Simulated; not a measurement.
The program is run on HgTe (F-43m, 2 atoms in the cell), and the run fails. The aim is a self-consistent single point with DFT, PBE, plane waves, default PAW files.

Cell that was meant: a = 4.7384 Å, b = 4.7384 Å, c = 4.7384 Å, α = 60.00°, β = 60.00°, γ = 60.00°.

Part of the input:

Input:
```yaml
  pseudopotentials: { kind: paw }
scf:
  occupations: { method: cold, width: 0.02 Ry }
  max_iter: 4
output:
  forces: true
  eigenvalues: true
```

Output (repeated stretches shortened):

```
SCF iter   1: F=—  HF=-20793.741611 eV  |F-HF|=—  |Δ(HF+E_count)|=         —  Δρ=1.21e-3  dr2=2.67e-3  ethr=1.77e-3  ⟨swp⟩=5.6  Hψ=5422  notcnv=0
all-band conjugate gradients solve this SCF's bands
preconditioner: auto → none
SCF iter   2: F=—  HF=-20793.653632 eV  |F-HF|=—  |Δ(HF+E_count)|=   3.94e-3  S|Δr|=   3.69e-1  Δρ=5.97e-4  dr2=5.58e-4  ethr=7.41e-6  ⟨swp⟩=4.4  Hψ=8215  notcnv=0
   [... lines left out ...]
Error: did not converge after 4 iterations: dr2 = 2.36e-5 (threshold 1.00e-7), under the density mixer `msr1`, which `scf.mixing.algorithm: auto` chose by the deck's other keys (type `scf.mixing.algorithm: msr1` to keep it); raise `scf.max_iter`, which need not help a stalled SCF, or adjust the mixing (`scf.mixing`) or, under a smearing, its width (`scf.occupations.width`, in either direction: another width is another result); this SCF holds its density and magnetisation to the symmetry operations that it keeps, and cannot end on a state that breaks one of them: if the state sought breaks one, re-run with `crystal.symmetry.detect: false`, without `crystal.symmetry.time_reversal: [...]
```

Problem. What is wrong, and how is it fixed?

Solution. The fault is an iteration limit that is too low. The loop is cut before its threshold is met, so whatever is printed at the end is not self-consistent. To fix it, raise the limit, or leave it to the default. The run ended unconverged after 4 iterations.

An input that runs soundly differs in these lines (not the only fix; some lines may just follow from the change or write a value another way):
```diff
-  max_iter: 4
```

With that input, the run converged in 17 iterations: free energy E − TS (on the zero of these files) -20793.6546 eV; top of the valence band (on the code's own zero) 7.09 eV; gap on the k-point mesh 0.00 eV; pressure -0.35 GPa (DFT, PBE, plane waves, default PAW files).

On the sound input: the starting cell comes from a database of computed structures (which also holds hypothetical and non-ambient phases and stackings), without a prior relaxation at this level. Its lattice was rescaled by a random factor within 2.5 % of one. Spin-orbit coupling is off. Under cold smearing the occupations of this gapless system sum to about 36.01 electrons, not 36: the free energy above is about 0.09 eV too high for it, and the pressure is somewhat off too. Gaussian or Fermi-Dirac smearing would hold the count. The program's pressure includes its estimate of the finite-basis (Pulay) stress.
